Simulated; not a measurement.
We consider Al₂Cu (I4/mcm, No. 140), described by BLYP (plane waves, PAW).

Numerical settings: plane-wave cutoff 520 eV, 14×14×14 k mesh, Fermi–Dirac smearing 0.05 eV, no spin polarisation, scalar-relativistic PAW data made under PBE.

Computed at the level's own relaxed cell.

**Question.** Predict the pressure derivative B′ of the bulk modulus, lattice parameter c and lattice parameter a.

**Answer.** 
* **pressure derivative B′ of the bulk modulus**: 4.9
* **lattice parameter c**: 4.982 Å
* **lattice parameter a**: 6.134 Å

The run finds no gap.

Note: the volume lies 6 % above that of the published cell; the bulk modulus comes from volumes at which shape and atoms were relaxed.

The computed numbers hold no vibrational or temperature effects.
